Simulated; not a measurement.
**SiS2 (Ibam, No. 72)**

The numbers are results of r²SCAN (PAW), not measurements.

Settings: plane-wave cutoff 560 eV, 8×8×8 k mesh, Fermi–Dirac smearing 0.01 eV, scalar-relativistic PAW data made under PBE.

Cell: measured lattice: a = 5.564 Å, b = 9.545 Å, c = 5.552 Å, α = β = γ = 90.00°.

- band gap: 3.17 eV (indirect)
- smallest direct gap on the k points sampled: 3.49 eV
- Γ–Γ gap: 4.44 eV

Note: cell and atoms aren't relaxed at this level (pressure 0.5 GPa).

The computed numbers hold no vibrational or temperature effects.

It cost about 2.6 core-minutes (a rough figure) of CPU time.
